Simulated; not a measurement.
Starting structure for a constructed model of the (100) surface of bcc Fe, ferromagnetic, a pseudomorphic layer of Ti in the host's stacking (bottom of the slab: a bare face, its two planes held).

```
CELL_PARAMETERS angstrom
      2.83070     0.00000     0.00000
      0.00000     2.83070     0.00000
      0.00000     0.00000    25.50000
ATOMIC_POSITIONS crystal
  Fe 0.50000 0.50000 0.31638
  Fe 0.00000 0.00000 0.37188
  Fe 0.50000 0.50000 0.42738
  Fe 0.00000 0.00000 0.48289
  Fe 0.50000 0.50000 0.53839
  Fe 0.00000 0.00000 0.59390
  Ti 0.50000 0.50000 0.68362
```

Level of theory: PBE (plane waves to 420 eV, PAW).

Model: 7-atom slab, 9.4 Å thick at the start (thin: gaps and levels are the slab's own), 13x13x1 mesh, Fermi-Dirac 0.1 eV, dipole correction, 2 atoms held, the rest relaxed; held to the start's symmetry, so lower structures may exist; spin-polarised, no spin-orbit, no U. Held atoms (counted from 1): 1, 2.

### Question
Which atoms move most when this structure relaxes, how far, and what energy is gained?

### Answer
the energy falls by 0.86 eV as the Ti layer, which starts too far out, sinks towards the Fe below. The run ends with a moment of 13.1 μB a cell. It is one candidate, not shown to be the stable structure of the face. Moves over a fifth of the largest (Å, atoms counted from 1):

| atom | Δx | Δy | Δz |
|---|---|---|---|
| Ti7 | 0.00 | 0.00 | -0.78 |

Path of the relaxation:

| step | E − E_final (eV) | largest force component (eV/Å) |
|---|---|---|
| 1 | 0.864 | 1.469 |
| 2 | 0.461 | 1.317 |
| 3 | 0.163 | 0.864 |
| 4 | 0.028 | 0.335 |
| 5 | 0.001 | 0.055 |
| 6 | 0.000 | 0.005 |
